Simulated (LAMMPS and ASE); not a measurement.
Interatomic potentials scored against PBE on 6 thermal frames of FeAl (CsCl type), 54 atoms, from CHGNet MD at 1180 K and 0 GPa (started from the crystal; by its diffusion the run was solid).

Reference: DFT, PBE, plane waves, the unnamed code's default PAW set, run with the unnamed code without spin polarisation (PBE's own ground state of FeAl is ferromagnetic) at one k-point, whose own sampling error enters the misses (most for metals); rms force 0.96 eV/Å, static pressure -5.0 GPa, which carries the basis error of a finite cutoff. Potentials ran in LAMMPS and ASE. The frames were drawn by MD with CHGNet 0.3.0, so they lie where that potential goes, which can favour it. The MPtrj networks were trained on spin-polarised PBE and PBE+U, so their misses here can also hold the effect of the magnetism that the reference leaves out, and their training set holds relaxations of crystals, many of these compositions among them. Potentials trained on another functional, or fitted to measurement, also carry the gap between that and the reference.

- SevenNet-l3i5: SevenNet-l3i5, trained on MPtrj
- SevenNet-0: SevenNet-0, trained on MPtrj
- CHGNet r2SCAN: CHGNet transfer-learned on r2SCAN data
- MEAM MoCoNiVFeAlCr_2nn.meam: classical MD, LAMMPS pair style meam, file MoCoNiVFeAlCr_2nn.meam
- MEAM AlSiMgCuFe.meam: classical MD, LAMMPS pair style meam, file AlSiMgCuFe.meam
- CHGNet 0.3.0: CHGNet 0.3.0, trained on MPtrj (PBE and PBE+U)
- EAM-type AlFe_mm.eam.fs: classical MD, LAMMPS pair style eam/fs, file AlFe_mm.eam.fs

```json
[
 {"potential": "SevenNet-l3i5", "force RMSE (eV/Å)": "0.21", "RMSE over rms force": "0.22", "force correlation": "0.98", "relative energy RMSE (meV/atom)": "3.1", "static pressure miss (GPa)": "(withheld)"},
 {"potential": "SevenNet-0", "force RMSE (eV/Å)": "0.31", "RMSE over rms force": "0.32", "force correlation": "0.96", "relative energy RMSE (meV/atom)": "5.0", "static pressure miss (GPa)": "(withheld)"},
 {"potential": "CHGNet r2SCAN", "force RMSE (eV/Å)": "0.58", "RMSE over rms force": "0.60", "force correlation": "0.93", "relative energy RMSE (meV/atom)": "3.5", "static pressure miss (GPa)": "+7.3"},
 {"potential": "MEAM MoCoNiVFeAlCr_2nn.meam", "force RMSE (eV/Å)": "0.39", "RMSE over rms force": "0.41", "force correlation": "0.93", "relative energy RMSE (meV/atom)": "6.5", "static pressure miss (GPa)": "+7.8"},
 {"potential": "MEAM AlSiMgCuFe.meam", "force RMSE (eV/Å)": "1.3", "RMSE over rms force": "1.31", "force correlation": "0.85", "relative energy RMSE (meV/atom)": "32", "static pressure miss (GPa)": "+12.7"},
 {"potential": "CHGNet 0.3.0", "force RMSE (eV/Å)": "0.21", "RMSE over rms force": "0.22", "force correlation": "0.98", "relative energy RMSE (meV/atom)": "3.3", "static pressure miss (GPa)": "+3.6"},
 {"potential": "EAM-type AlFe_mm.eam.fs", "force RMSE (eV/Å)": "0.24", "RMSE over rms force": "0.25", "force correlation": "(withheld)", "relative energy RMSE (meV/atom)": "2.7", "static pressure miss (GPa)": "-3.5"}
]
```

Problem. Complete the blanks.

Solution. 
- EAM-type AlFe_mm.eam.fs, force correlation: 0.97
- SevenNet-0, static pressure miss (GPa): +2.6
- SevenNet-l3i5, static pressure miss (GPa): +2.9
